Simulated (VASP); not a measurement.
**ZnSe: energy against strain**

ZnSe (zinc blende, F-43m, 22.361 Å³/atom and stress up to 0.20 GPa in the relaxed cell, cube axes along x, y and z) under an equal strain ε along x and y, with z held. PBEsol in VASP (plane waves, PAW), 480 eV, 10×10×10 Γ-centred mesh, Gaussian smearing 0.05 eV; ions are relaxed, or left where forces stay under 0.02 eV/Å, within the symmetry of each cell.

Here s stands for strain and y for E less E0.

```csv
strain (%),E less E0 (meV/atom)
-1.50,5.67
-1.00,2.72
-0.50,0.84
0.00,0.00
0.50,0.18
1.00,1.30
1.50,3.37
3.00,?
```

Using a parabola, estimate the missing y at s = 3.00 from the other rows, showing the fit.

Least squares gives y = 0.005 - 0.7429·s + 2.0067·s². Residuals (row less fit): 0.036, -0.035, -0.038, -0.005, 0.045, 0.031, -0.036; standard error 0.045 (degrees of freedom: 4). Twice the quadratic coefficient over the volume, 2 × 2.0067 meV × 10⁴ × 0.1602 / 22.361 Å³, is the elastic constants 2(C11 + C12) = 288 ± 3 GPa (± standard error of the fit, which holds the terms cut off). At the withheld row, y = 0.005 - 0.7429 × 3.0 + 2.0067 × 3.0² = 15.837 meV/atom. The calculation gives 14.85 meV/atom, 0.987 meV/atom below the prediction (6.6 % of the range of y in the table). The row lies outside the fitted rows, so this is an extrapolation. From the scatter of the fitted rows alone, a prediction at this place has a standard error of 0.173 meV/atom, so the miss is 5.7 times that.

A polynomial of degree 3 through the 12 other runs of the series gives 14.82 there, so most of the miss is curvature that the fit leaves out. Rows are the converged runs of the series near zero and its far end; series whose fitted rows scatter by over a few per cent of the range, as at a crossing or softening among them, aren't shown in this form, nor equations of state whose B0' disagrees with the runs' pressures. Most that stay on the fit to the last digits aren't either.
